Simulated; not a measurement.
Several settings converged on a (110) slab of GaAs (cut from a parent of space group no. 216; 8 atoms in the cell)

```
CELL_PARAMETERS angstrom
      5.67825     0.00000     0.00000
      0.00000     4.01513     0.00000
      0.00000     0.00000    20.02272
ATOMIC_POSITIONS crystal
  As 0.25000 0.25000 0.34960
  As 0.75000 0.75000 0.44987
  As 0.25000 0.25000 0.55014
  As 0.75000 0.75000 0.65040
  Ga 0.00000 0.25000 0.44987
  Ga 0.50000 0.75000 0.34960
  Ga 0.00000 0.25000 0.65040
  Ga 0.50000 0.75000 0.55014
```

Base method: PBEsol, PAW files made with PBE (plane waves).

Base settings: basis.ecutwfc = 30.9 Ry; kpoints.mp_grid.grid = 3 5 1; hamiltonian.xc = pbesol; hamiltonian.pseudopotentials = {kind: paw} (the program's default PAW files); scf.occupations.method = fermi_dirac; scf.occupations.width = 0.0015 Ry.

The count of work is k-points × plane waves × bands × iterations; it is no time. Core times come from one kind of shared machine, to one figure; runs under 30 s give none.

**The k-point mesh**

Only quantities that move along the ladder and can be compared are tabulated.

| kpoints.mp_grid.grid | free energy less the last step's (meV/atom) | largest difference of a force vector from the last step's (eV/Å) | count of work / last | core time / last (rough) |
|---|---|---|---|---|
| 1 2 1 | 169.58 | 0.645 | 0.042 | – |
| 2 2 1 | 173.02 | 0.323 | 0.083 | – |
| 2 3 1 | 48.42 | 0.082 | 0.083 | – |
| 3 3 1 | 50.18 | 0.127 | 0.083 | – |
| 3 4 1 | 15.83 | 0.046 | 0.12 | – |
| 3 5 1 | 6.90 | 0.026 | 0.12 | – |
| 4 5 1 | 5.23 | 0.027 | 0.19 | – |
| 4 6 1 | 1.72 | 0.016 | 0.25 | – |
| 5 7 1 | 0.73 | 0.009 | 0.25 | – |
| 6 8 1 | 0.35 | 0.004 | 0.42 | – |
| 7 10 1 | 0.10 | 0.001 | 0.50 | 0.5 |
| 8 11 1 | 0.03 | 0.001 | 0.62 | 0.6 |
| 9 13 1 | 0.01 | 0.000 | 0.73 | 0.7 |
| 11 15 1 | 0.00 | 0.000 | 1.0 | 1 |

Coarsest kpoints.mp_grid.grid that holds the free energy within 1 meV/atom of the last step, with all finer ones: 5 7 1, at 0.25 of the last step's count of work; the step before is off by 1.7 meV/atom.

Coarsest kpoints.mp_grid.grid that holds the forces within 0.005 eV/Å of the last step, with all finer ones: 6 8 1, at 0.42 of the last step's count of work; the step before is off by 0.009 eV/Å.

**The depth of the slab**

On a (110) slab of GaAs (cut from a parent of space group no. 216; 4 atoms in the cell), and deeper slabs.

Surface energy = (E_slab − N e_bulk)/2A, with e_bulk from the bulk crystal on its finest mesh (256 k-points); errors per atom of slab and bulk, whose meshes differ, grow with N.

The mesh stays at the base's, so the ladder's end is converged at best in this setting alone.

Only quantities that move along the ladder and can be compared are tabulated.

| atoms | unrelaxed surface energy (J/m²) | gap on the mesh (eV) | count of work / last | core time / last (rough) |
|---|---|---|---|---|
| 4 | 0.934 | 0.874 | 0.043 | – |
| 8 | 1.154 | 0.572 | 0.12 | – |
| 12 | 1.204 | 0.404 | 0.21 | – |
| 16 | 1.225 | 0.339 | 0.37 | – |
| 20 | 1.238 | 0.307 | 0.52 | 0.4 |
| 24 | 1.249 | 0.260 | 0.77 | 0.8 |
| 28 | 1.258 | 0.237 | 1.0 | 1 |

State of the unrelaxed surface energy at the end of the ladder: still drifting one way, by 0.020 J/m² over the last two steps, so the last step is no safe reference. This drift is mostly the mesh's error and no slow convergence with depth: the 3 5 1 mesh puts the 8-atom slab 6.90 meV/atom too high, and such an error adds up with every layer while e_bulk is free of it.

Smallest size that holds the gap on the mesh within 0.05 eV of the last step, with all finer ones: 24; the step before is off by 0.071 eV. The gap still falls at the last step, so it isn't converged in depth either.

On the base run: the starting cell has typed, rounded lattice constants, without a prior relaxation at this level. The slab is cut from that crystal, and its faces are unrelaxed. Its lattice was rescaled by up to half a per cent. Spin polarisation is off, though cut faces can carry moments; a gap of a slab can lie between surface states. In the base run, forces exceed 1 eV/Å. Another mesh or the band path of this cell gives a smaller gap, so this value is not converged in the mesh.

Keys are those of the program.
